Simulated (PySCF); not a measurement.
PySCF 2.14.0, HF/def2-svp, df: Al2(mu-H)2(F)4 ([F][AlH][F].[F][AlH][F]), 8 atoms. The geometry is a generated start, not checked to be a minimum at this level.

* **task**: energy
* **method**: hf
* **basis**: def2-svp
* **two-electron scheme**: density fitting
* **mol.max_memory**: 3000 MB
* **mf.max_cycle**: 100
* **mf.init_guess**: minao (default)
* **mf.DIIS**: CDIIS (default)
* **mf.diis_space**: 8 (default)
* **mf.conv_tol**: 1e-09 (default)
* **basis functions**: 102

```xyz
8

Al     1.2676    -0.0203    -0.0020
Al    -1.2710     0.0238     0.0037
H     -0.0131     1.2180     0.0041
F      2.0387     0.0019     1.4356
F      2.0074    -0.0132    -1.4564
H      0.0088    -1.2116     0.0114
F     -2.0227     0.0000     1.4517
F     -2.0157     0.0015    -1.4481
```

One run each on 2 threads, 1 BLAS thread. Values of level_shift (Hartree) tried: 0 (default), 0.1, 0.3, 1.

### Question
Predict the course of the Fock builds along this series.

### Answer
Fewest Fock builds, within one of each other: 0 (default) with 11, 0.1 with 11. The count rises to 22 at 1. All converge to one solution.

| level_shift (Hartree) | Fock builds | end |
|---|---|---|
| 0 (default) | 11 | same solution |
| 0.1 | 11 | same solution |
| 0.3 | 13 | same solution |
| 1 | 22 | same solution |
